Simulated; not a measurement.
A periodic model of amorphous Hf18O39Ga2:

```yaml
crystal:
  lattice:
    - [9.12047, 0.00000, 0.00000]
    - [0.00000, 9.12047, 0.00000]
    - [0.00000, 0.00000, 9.12047]
  atoms:
    - { symbol: Hf, position: [0.66855, 0.13043, 0.76119] }
    - { symbol: Hf, position: [0.42657, 0.03996, 0.23399] }
    - { symbol: Hf, position: [0.56280, 0.51277, 0.82182] }
    - { symbol: Hf, position: [0.97871, 0.05476, 0.05642] }
    - { symbol: Hf, position: [0.25996, 0.23972, 0.88526] }
    - { symbol: Hf, position: [0.90437, 0.25979, 0.41876] }
    - { symbol: Hf, position: [0.82785, 0.81021, 0.83885] }
    - { symbol: Hf, position: [0.26986, 0.63274, 0.69483] }
    - { symbol: Hf, position: [0.38707, 0.28862, 0.55787] }
    - { symbol: Hf, position: [0.70631, 0.33619, 0.12092] }
    - { symbol: Hf, position: [0.76375, 0.79543, 0.24347] }
    - { symbol: Hf, position: [0.68449, 0.55223, 0.49303] }
    - { symbol: Hf, position: [0.08725, 0.58067, 0.40145] }
    - { symbol: Hf, position: [0.13907, 0.96710, 0.58134] }
    - { symbol: Hf, position: [0.91310, 0.39893, 0.78346] }
    - { symbol: Hf, position: [0.43500, 0.65490, 0.13292] }
    - { symbol: Hf, position: [0.52943, 0.87542, 0.52918] }
    - { symbol: Hf, position: [0.06000, 0.59370, 0.04868] }
    - { symbol: O, position: [0.22949, 0.41170, 0.04229] }
    - { symbol: O, position: [0.07143, 0.37070, 0.32068] }
    - { symbol: O, position: [0.56407, 0.63595, 0.30753] }
    - { symbol: O, position: [0.58302, 0.38998, 0.61424] }
    - { symbol: O, position: [0.31129, 0.86667, 0.71617] }
    - { symbol: O, position: [0.88422, 0.20927, 0.17972] }
    - { symbol: O, position: [0.74023, 0.76647, 0.48404] }
    - { symbol: O, position: [0.21007, 0.11625, 0.09701] }
    - { symbol: O, position: [0.61994, 0.89409, 0.75479] }
    - { symbol: O, position: [0.92048, 0.93394, 0.22034] }
    - { symbol: O, position: [0.80447, 0.02913, 0.91853] }
    - { symbol: O, position: [0.91894, 0.47309, 0.53642] }
    - { symbol: O, position: [0.60346, 0.94303, 0.32026] }
    - { symbol: O, position: [0.96432, 0.91031, 0.70023] }
    - { symbol: O, position: [0.69279, 0.75783, 0.03779] }
    - { symbol: O, position: [0.76269, 0.59462, 0.75304] }
    - { symbol: O, position: [0.08994, 0.54832, 0.81229] }
    - { symbol: O, position: [0.54679, 0.48237, 0.04745] }
    - { symbol: O, position: [0.13670, 0.73770, 0.54264] }
    - { symbol: O, position: [0.36365, 0.40540, 0.77479] }
    - { symbol: O, position: [0.22567, 0.63231, 0.21753] }
    - { symbol: O, position: [0.40541, 0.87565, 0.08158] }
    - { symbol: O, position: [0.26053, 0.48031, 0.52224] }
    - { symbol: O, position: [0.33756, 0.93581, 0.42219] }
    - { symbol: O, position: [0.56401, 0.18017, 0.14039] }
    - { symbol: O, position: [0.03686, 0.09162, 0.43910] }
    - { symbol: O, position: [0.93184, 0.63584, 0.24889] }
    - { symbol: O, position: [0.23555, 0.16686, 0.66529] }
    - { symbol: O, position: [0.44909, 0.11143, 0.87359] }
    - { symbol: O, position: [0.00845, 0.79711, 0.97650] }
    - { symbol: O, position: [0.49429, 0.65506, 0.61445] }
    - { symbol: O, position: [0.83677, 0.22354, 0.64117] }
    - { symbol: O, position: [0.88984, 0.46638, 0.00630] }
    - { symbol: O, position: [0.53915, 0.10209, 0.57748] }
    - { symbol: O, position: [0.72065, 0.38436, 0.33989] }
    - { symbol: O, position: [0.03677, 0.22903, 0.87951] }
    - { symbol: O, position: [0.35635, 0.23942, 0.34271] }
    - { symbol: O, position: [0.69788, 0.32241, 0.87547] }
    - { symbol: O, position: [0.40483, 0.66864, 0.89368] }
    - { symbol: Ga, position: [0.21633, 0.29644, 0.20825] }
    - { symbol: Ga, position: [0.43908, 0.89847, 0.87604] }
```

Methods: PBE, scalar-relativistic without spin-orbit coupling; r2SCAN, scalar-relativistic without spin-orbit coupling; HSE06, scalar-relativistic without spin-orbit coupling. Neutral PBE cell, which sets geometry, pressure and energy: sampling: a 2×2×2 Γ-centred mesh; Fermi-Dirac width 0.02 eV; no spin polarisation. Exact exchange is cut at the faces of this 9 Å cell, which leaves hybrid gaps a finite-size error.

Preparation: random packing, a CHGNet melt and quench, and a DFT relaxation. O atoms were pushed apart during the dynamics, to hinder bonds among them. The hot cell started wider than the set density and was brought back towards it in steps. It is the lowest in DFT energy of 2 quenches. It is a model cell: composition and starting density were chosen by hand, and all elements were melted together. No dispersion term was used. Cooling ran many orders faster than in experiment, which tends to leave more defects and strain. A cell of this size samples the disorder only roughly. The volume was held where the preparation left it.

Problem. Give the pressure, the energy against reference phases and the spacing of the highest filled and lowest empty levels.

Solution. 
* **Pressure on a 2×2×2 Γ-centred mesh**: -0.37 GPa
* **Largest force and stress component on that mesh (the relaxation ran on the zone centre alone)**: 0.10 eV/Å and 2.2 GPa
* **Energy relative to HfO2 (P2_1/c) + beta Ga2O3 (lowest mix at this level among the phases computed, not always the ambient ones)**: 0.188 eV/atom
* **Level gap on a 2×2×2 Γ-centred mesh (PBE)**: 3.52 eV
* **Level gap at the zone centre (PBE)**: 3.57 eV
* **Level gap at the zone centre (r2SCAN)**: 4.05 eV
* **Level gap at the zone centre (HSE06)**: 5.11 eV
* **Distance between the nearest levels spread over more than a fifth of the atoms or a third of the atoms of their main element (six at least) (PBE, zone centre)**: 3.85 eV

Problem. At PBE and the zone centre, how localised are the states just below and above the Fermi level (participation number: the atoms over which a state spreads)?

Solution. The highest filled state is spread over 6.3 atoms' worth, largest on O28, with weights by element (charge in smoothed Voronoi cells) O 0.94, Hf 0.05, Ga 0.00. The lowest empty state is spread over 39.6 atoms' worth, largest on Hf1, with weights by element (charge in smoothed Voronoi cells) O 0.53, Hf 0.37, Ga 0.09.

At PBE the levels at the filled edge of the gap are localised (band-tail or defect states), and the nearest spread-out levels lie 3.8 eV apart at the zone centre.

Cut-offs for bonds: Hf-Hf 3.34 Å, Hf-O 2.72 Å, Hf-Ga 3.01 Å, O-O 1.58 Å, O-Ga 2.26 Å, Ga-Ga 2.68 Å. Two cations that share two anions don't count as bonded, nor two that share one unless they lie closer than Hf-Hf 3.25 Å, Hf-Ga 2.93 Å, Ga-Ga 2.61 Å.

Added carriers, by PBE, scalar-relativistic without spin-orbit coupling on the zone centre alone. Charged cells keep the cell fixed and stand in a uniform background, with no image correction, at a width of 0.01 eV; where the count is odd the moment is locked at 1 μB, unless the neutral cell bore moments. Each starts from the undistorted neutral geometry alone. PBE's self-interaction favours spread-out carriers, so it can miss traps that a hybrid finds.

Problem. What happens at PBE when the cell takes an extra electron and the atoms relax?

Solution. Relaxation lowers the charged cell by 0.17 eV. The largest moves are Ga59 0.23 Å, O23 0.22 Å, O47 0.17 Å, Hf5 0.08 Å. The level that holds the added charge spreads over 16.1 atoms' worth, most on Ga59 (weight 0.14), against 39.6 for the lowest empty level of the neutral cell: a carrier partly drawn in around Ga59, neither spread evenly over the cell nor held on a few atoms. Bonds broken: O57-Ga59. Made neutral again at that geometry, the cell lies +0.62 eV from the neutral start.

Problem. What happens at PBE when the cell takes a hole and the atoms relax?

Solution. Relaxation lowers the charged cell by 0.31 eV. The largest moves are O44 0.27 Å, O28 0.21 Å, O32 0.20 Å, O48 0.17 Å. The level that was emptied spreads over 4.1 atoms' worth, most on O28 (weight 0.41): a localised (trapped) carrier, which neighbours of that atom can share. No bond crosses its cut-off with a change of over 0.15 Å (metal-metal contacts aside). Made neutral again at that geometry, the cell lies +0.72 eV from the neutral start.
